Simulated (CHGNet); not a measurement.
## Rock-salt FeO

Calculation: the machine-learned potential CHGNet-r²SCAN (trained on r²SCAN data).

Cell: relaxed at this level.

```json
{
 "volume_per_atom": "9.73 Å³/atom",
 "lattice constant a (pseudo-cubic)": "4.269 Å"
}
```

Measured, for comparison: equilibrium volume per atom 10.18 Å³/atom, lattice constant a 4.334 Å (temperature not stated, extrapolated to stoichiometric FeO, cubic cell; as tabulated in Kolorenč and Mitas (2008), arXiv:0712.3610). Computed (rounded) less measured: equilibrium volume per atom -4.4 %, lattice constant a -1.5 %.

A machine-learned potential is trained on density-functional data: it inherits that level's misses and adds fitting errors of its own.

Note: the model gives imaginary modes for this phase (in the spectrum interpolated from a supercell).
